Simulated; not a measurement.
# Rh2Si: pressure series

Start from Rh2Si (space group Pnma, No. 62; a cell from a computed database, its experimental status unchecked).

```
Rh2Si
1.0
    5.36365     0.00000     0.00000
    0.00000     3.92170     0.00000
    0.00000     0.00000     7.39074
Si Rh
4 8
Direct
  0.28269   0.25000   0.89512
  0.71731   0.75000   0.10488
  0.21731   0.75000   0.39512
  0.78269   0.25000   0.60488
  0.52635   0.75000   0.79965
  0.47365   0.25000   0.20035
  0.97365   0.25000   0.29965
  0.02635   0.75000   0.70035
  0.83847   0.25000   0.93015
  0.16153   0.75000   0.06985
  0.66153   0.75000   0.43015
  0.33847   0.25000   0.56985
```

Cell and atoms are relaxed at each pressure.

Computed with PBEsol/PAW, scalar-relativistic without spin-orbit coupling.

```json
[
 {"pressure (GPa)": "-2", "volume per atom (Å³/atom)": "13.062"},
 {"pressure (GPa)": "-1", "volume per atom (Å³/atom)": "13.008"},
 {"pressure (GPa)": "0", "volume per atom (Å³/atom)": "12.955"},
 {"pressure (GPa)": "0.3", "volume per atom (Å³/atom)": "12.940"},
 {"pressure (GPa)": "0.7", "volume per atom (Å³/atom)": "?"},
 {"pressure (GPa)": "1.5", "volume per atom (Å³/atom)": "12.879"},
 {"pressure (GPa)": "5", "volume per atom (Å³/atom)": "12.711"},
 {"pressure (GPa)": "7.5", "volume per atom (Å³/atom)": "12.599"},
 {"pressure (GPa)": "10", "volume per atom (Å³/atom)": "12.492"}
]
```

**Question.** Fit the third-order Birch–Murnaghan form P(V) = (3B₀/2)[(V₀/V)^(7/3) − (V₀/V)^(5/3)]·[1 + (3/4)(B₀′ − 4)((V₀/V)^(2/3) − 1)] (squares taken in P) to the rows shown and predict the withheld row.

**Answer.** Least squares on the printed values gives V₀ = 12.955 Å³/atom, B₀ = 250 GPa, B₀′ = 5.2; this predicts 12.919 Å³/atom, and the run gives 12.920 Å³/atom, in agreement.

Load acts through the strain it causes; cell and atoms are relaxed under it. No phonon test of stability was made. No other phases were tried under pressure. The final runs are not spin-polarised.
